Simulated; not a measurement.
Results of PBEsol (PAW) for rock-salt ZnO (high-pressure phase).

Settings: plane-wave cutoff 520 eV, 14×14×14 k mesh, Fermi–Dirac smearing 0.01 eV, scalar-relativistic PAW data made under PBE.

The volume scan:

| V (Å³/atom) | E − E_lowest (meV/atom) |
|---|---|
| 9.111 | 22.87 |
| 9.305 | 9.78 |
| 9.499 | 2.35 |
| 9.693 | 0.00 |
| 9.887 | 2.19 |
| 10.080 | 8.43 |
| 10.274 | 18.32 |

Q: Fit the third-order Birch–Murnaghan equation and give B0 and B′.

A: V0 = 9.693 Å³/atom, B0 = 187 GPa, B′ = 4.5 (fit to the energies at full precision).

Note: the relaxation could not lower the start's symmetry, so the cell can be a saddle point above a distorted one.

The computed numbers hold no vibrational or temperature effects.

The program is a first-principles code.
